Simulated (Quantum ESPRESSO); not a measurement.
Worked example: relaxation of the atoms of NaBr (P1, 2 atoms in the cell) in Quantum ESPRESSO.

Level of theory: PBE, PseudoDojo standard norm-conserving (PBE) pseudopotentials (plane waves; Quantum ESPRESSO).

Input as run:

```fortran
&control
   calculation = 'relax'
   outdir = './tmp'
   pseudo_dir = './'
/
&system
   ibrav = 0
   nat = 2
   ntyp = 2
   ecutwfc = 90
   occupations = 'fixed'
   nbnd = 14
/
&electrons
   conv_thr = 1.0d-8
   mixing_beta = 0.3
/
&ions
   ion_dynamics = 'bfgs'
/
ATOMIC_SPECIES
Na    22.9898  Na.upf
Br    79.9040  Br.upf
ATOMIC_POSITIONS angstrom
Na   -0.0536531043   -0.0054260253    0.0299654533
Br    3.0009781043    2.9527510253    2.9173595467
K_POINTS automatic
5 5 5  0 0 0
CELL_PARAMETERS angstrom
   0.0000000000     2.9473250000     2.9473250000
   2.9473250000     0.0000000000     2.9473250000
   2.9473250000     2.9473250000     0.0000000000
```

The program printed (abridged):

```
     Self-consistent Calculation

     iteration #  1     ecut=    90.00 Ry     beta= 0.30

     Threshold (ethr) on eigenvalues was too large:
     Diagonalizing with lowered threshold

     total energy              =    -123.12441443 Ry
     estimated scf accuracy    <       0.03100530 Ry

     iteration #  2     ecut=    90.00 Ry     beta= 0.30

     total energy              =    -123.12395768 Ry
     estimated scf accuracy    <       0.00744459 Ry

     iteration #  3     ecut=    90.00 Ry     beta= 0.30

     total energy              =    -123.12522474 Ry
     estimated scf accuracy    <       0.00068180 Ry

   [... 3 blocks of this kind left out ...]

     iteration #  7     ecut=    90.00 Ry     beta= 0.30

     total energy              =    -123.12529427 Ry
     estimated scf accuracy    <       0.00000001 Ry

     iteration #  8     ecut=    90.00 Ry     beta= 0.30
     End of self-consistent calculation

     highest occupied, lowest unoccupied level (ev):     1.7171    5.9942

!    total energy              =    -123.12529427 Ry
     estimated scf accuracy    <          4.9E-10 Ry

     convergence has been achieved in   8 iterations

     Forces acting on atoms (cartesian axes, Ry/au):

     atom    1 type  1   force =     0.00609155    0.00059936   -0.00310432
     atom    2 type  2   force =    -0.00609155   -0.00059936    0.00310432

     Total force =     0.009706     Total SCF correction =     0.000038

     BFGS Geometry Optimization
     Energy error            =      9.4E-05 Ry
     Gradient error          =      6.1E-03 Ry/Bohr

     number of scf cycles    =   1
     number of bfgs steps    =   0

     energy             new  =    -123.1252942680 Ry

   [... lines left out ...]
     highest occupied, lowest unoccupied level (ev):     1.7182    5.9934
!    total energy              =    -123.12611631 Ry
     Total force =     0.000221     Total SCF correction =     0.000021
     bfgs converged in   8 scf cycles and   7 bfgs steps
   [... lines left out ...]
     (criteria: energy <  1.0E-04 Ry, force <  1.0E-03 Ry/Bohr)

     End of BFGS Geometry Optimization

     Final energy             =    -123.1261163114 Ry

     File ./tmp/pwscf.bfgs deleted, as requested
Begin final coordinates

ATOMIC_POSITIONS (angstrom)
Na               0.0010084361        0.0000090248        0.0006690262
Br               2.9463165639        2.9473159752        2.9466559738
End final coordinates

   JOB DONE.
```

The run converged.  The full log also holds: “WARNING: bfgs curvature condition failed, Theta= 0.851”.

Summary of the result:
- Free energy E − TS: -1675.2162 eV
- Top of the valence band (on the code's own zero): 1.72 eV
- Gap on the k-point mesh: 4.28 eV
- Largest force (vector length): 0.004 eV/Å
- Relaxation steps: 7

The starting cell comes from a database of computed structures (which also holds hypothetical and non-ambient phases and stackings), without a prior relaxation at this level. Its lattice was rescaled by a random factor within 2.5 % of one. For this run, on top of that: atoms moved at random.

Cost on one core of a shared machine: roughly 6 min.
